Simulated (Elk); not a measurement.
Worked example: self-consistent single point of a (001) slab of Bi (cut from a parent of space group no. 166; 6 atoms in the cell) in Elk.

Level of theory: PBE, all-electron FP-LAPW, Elk's shipped species files, APW+lo basis with extra local orbitals (Elk).

The change in words: lattice scaled in the plane by 0.98. Reference geometry:
```
CELL_PARAMETERS angstrom
      4.48175     0.00000     0.00000
     -2.24087     3.88131     0.00000
      0.00000     0.00000    25.50380
ATOMIC_POSITIONS crystal
  Bi 0.66667 0.33333 0.31368
  Bi 0.00000 0.00000 0.37630
  Bi 0.33333 0.66667 0.46869
  Bi 0.66667 0.33333 0.53131
  Bi 0.00000 0.00000 0.62370
  Bi 0.33333 0.66667 0.68632
```

Reference input (self-consistent single point, DFT, PBE, all-electron FP-LAPW, Elk's shipped species files, APW+lo basis with extra local orbitals): xctype = 20; rgkmax = 7.5; swidth = 0.00367493 Ha; ngridk = 5 5 1; gmaxvr = 16 1/bohr; nxlo = 2; lorbcnd = true; lmaxi = 2; maxscl = 100. This run's input differs from it in these lines:

```diff
@@ -28,8 +28,8 @@
 scale
-  8.469280765
+  8.299895367
 
 avec
-    1.0000000000   -0.0000000193    0.0000000000
-   -0.4999999833    0.8660254134    0.0000000000
-    0.0000000000    0.0000000000    5.6905891394
+    1.0000000000    0.0000000315    0.0000000000
+   -0.5000000273    0.8660253880    0.0000000000
+    0.0000000000    0.0000000000    5.8067234590
```

Output, abridged:

```
│ Self-consistent loop started │
│ Loop number : 1 │
 total energy                :     -129549.504217
│ Loop number : 2 │
 total energy                :     -129546.559429
RMS change in Kohn-Sham potential (target) :   0.1708191873     (  0.1000000000E-05)
Absolute change in total energy (target)   :    2.944788535     (  0.1000000000E-03)
│ Loop number : 3 │
 total energy                :     -129549.198105
RMS change in Kohn-Sham potential (target) :   0.1713771514     (  0.1000000000E-05)
Absolute change in total energy (target)   :    1.902479437     (  0.1000000000E-03)
│ Loop number : 4 │
   [... lines left out ...]
Absolute change in total energy (target)   :   0.8559375463E-02 (  0.1000000000E-03)
│ Loop number : 15 │
 total energy                :     -129490.176853
RMS change in Kohn-Sham potential (target) :   0.3697208203E-05 (  0.1000000000E-05)
Absolute change in total energy (target)   :   0.4949686976E-02 (  0.1000000000E-03)
│ Loop number : 16 │
 total energy                :     -129490.175517
RMS change in Kohn-Sham potential (target) :   0.9873232257E-06 (  0.1000000000E-05)
Absolute change in total energy (target)   :   0.9892080561E-04 (  0.1000000000E-03)
Convergence targets achieved

│ Loop number : 17 │

Energies :
 Fermi                       :     0.251303217553E-01
 total energy                :     -129490.175753

Density of states at Fermi energy :    25.04709865
 (states/Hartree/unit cell)

Estimated indirect band gap :   0.1972183223E-01
 from k-point      1 to k-point      3
Estimated direct band gap   :   0.3034920827E-01
 at k-point      2

Charges :
 core                        :    408.0000000
 valence                     :    90.00000000
 interstitial                :    10.39895956
 muffin-tins (core leakage)
  species :    1 (Bi)
   atom    1                 :    81.24396490     (  0.6850278343E-03)
   atom    2                 :    81.27822995     (  0.6868819710E-03)
   atom    3                 :    81.27832537     (  0.6870349514E-03)
   atom    4                 :    81.27832537     (  0.6870349514E-03)
   atom    5                 :    81.27822995     (  0.6868819710E-03)
   atom    6                 :    81.24396490     (  0.6850278343E-03)
 total in muffin-tins        :    487.6010404
 total calculated charge     :    497.9935896
 total charge                :    498.0000000
 error                       :   0.6410419077E-02

│ Self-consistent loop stopped │
```

The run converged in 17 iterations. The count includes the last loop, which Elk runs after its targets are met. Against the reference run the free energy rises by 26.5 meV/atom.

The starting cell has typed, rounded lattice constants, without a prior relaxation at this level. The slab is cut from that crystal, and its faces are unrelaxed. Its lattice was rescaled in the plane by a random factor within 2.5 % of one. For this run, on top of that: lattice scaled in the plane by 0.98. Spin-orbit coupling is off. Values depend on the basis (sphere radii, cutoffs, local orbitals), which need not be converged. The log's line on a gap gives a spacing of levels on this mesh, which the program prints for metals too.

Cost on one core of a shared machine: roughly 60 s.
